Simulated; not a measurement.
MgS (model structure, started from the HgTe type, Fm-3m, No. 225, 6 atoms in the cell), treated with PBE-D3(BJ) (PAW).

The input as run:

Input:
```yaml
crystal:
  lattice:
    - [3.6693037639, -0.0000002498, 0.0]
    - [-1.8346516656, 3.1777103986, 0.0]
    - [0.0, 0.0, 8.988159038]
  atoms:
    - { symbol: Mg, position: [0.3333183275, 0.3333183275, 0.0] }
    - { symbol: Mg, position: [0.6666816725, 0.0, 0.3333333333] }
    - { symbol: Mg, position: [0.0, 0.6666816725, 0.6666666667] }
    - { symbol: S, position: [0.3333453513, 0.3333453513, 0.5] }
    - { symbol: S, position: [0.6666546487, 0.0, 0.8333333333] }
    - { symbol: S, position: [0.0, 0.6666546487, 0.1666666667] }
basis:
  ecutwfc: 520
  ecutrho_ratio: 4
  xc_grid: 2
kpoints:
  mp_grid: { grid: [12, 12, 4] }
hamiltonian:
  xc: pbe
  dispersion: d3bj
  pseudopotentials: { kind: paw }
scf:
  occupations: { method: fermi_dirac, width: 0.01 }
output:
  forces: true
  stress: true
  eigenvalues: true
relax:
  f_tol: 0.004
  escape_saddle: false
  max_steps: 80
```

The run printed, among other lines:

```
WARN output.stress: scf.convergence.dr2_threshold = 1.6e-8 eV (the default of a walk held to its f_tol) is looser than the 6e-10 eV advised for a printed …
Relaxation: its limit of steps is 80 (relax.max_steps)
Crystal: 6 atoms, lattice volume = 104.802 Å³
Basis set: ecut = 520 eV, 2793 PW (Γ), exchange–correlation on 60×60×144 points (8 copies of the dense FFT grid, shifted against one another)
Bands: 30, of which v1, the nominal top of the filled ones, is band 24 counted from 1 (23 counted from 0)
Symmetry: 6 space group operations
Space group: P3121 (ITA 152), of the structure as read, at distance tolerance 4.7e-5 Å
k-points: 69 of 576 (time reversal used)
Functional: x = pbe(κ = 0.804, μ = 0.2195149727645171), c = pbe(β = 0.06672455060314922)
SCF iter   1: F=—  HF=-8488.388421 eV  |F-HF|=—  |Δ(HF+E_count)|=         —  Δρ=5.30e-4  dr2=2.52e-4
SCF iter   2: F=—  HF=-8488.385231 eV  |F-HF|=—  |Δ(HF+E_count)|=   3.19e-3  Δρ=3.58e-4  dr2=1.62e-4
  ...
SCF 1 converged in 6 iterations: F = -8488.385297 eV  dr2 = 4.71e-9
Crystal: 6 atoms, lattice volume = 104.802 Å³
Initial density: handed on by an earlier stage of this run
SCF iter   1: F=—  HF=-8488.385349 eV  |F-HF|=—  |Δ(HF+E_count)|=         —  Δρ=2.20e-6  dr2=5.62e-9
SCF iter   2: F=-8488.385297 eV  HF=-8488.385297 eV  |F-HF|=6.00e-11  |Δ(HF+E_count)|=   5.21e-5  Δρ=7.99e-7  dr2=5.79e-10
SCF 2 converged in 2 iterations: F = -8488.385297 eV  dr2 = 5.79e-10
relax step   2: F+E_penalty+E_count = -8488.38529657 eV  Δ(F+E_penalty+E_count) = -1.575e-9 eV  max|allowed force component| = 1.295e-4 eV/Å  Δτ_max = 0.0000 Å  (2 SCF iters, accepted)
SCF converged after 2 iterations
Free energy (F): -8488.385297 eV
Internal energy: -8488.385297 eV  (E = F + TS)
E sigma→0 (E₀):  -8488.385297 eV
Fermi energy:    7.887462 eV
--- Forces (eV/Å), atoms counted from 1 ---
  atom   1  Mg     0.00006473     0.00011212    -0.00000000
  atom   2  Mg    -0.00012946     0.00000000     0.00000000
  atom   3  Mg     0.00006473    -0.00011212    -0.00000000
  atom   4  S     -0.00004249    -0.00007360     0.00000000
  atom   5  S      0.00008499    -0.00000000    -0.00000000
  atom   6  S     -0.00004249     0.00007360     0.00000000
--- Stress (GPa, compression-positive) ---
       -1.541326       0.000000      -0.000000
        0.000000      -1.541326      -0.000000
       -0.000000      -0.000000      -1.544297
  P = ⅓ Tr σ = -1.5423 GPa (-15.423 kbar)
```

The cell is one volume of an energy–volume scan, off the minimum.

A model structure was made by putting elements into a prototype or built by hand; here it ended with the formula and space group of a phase in our tables.
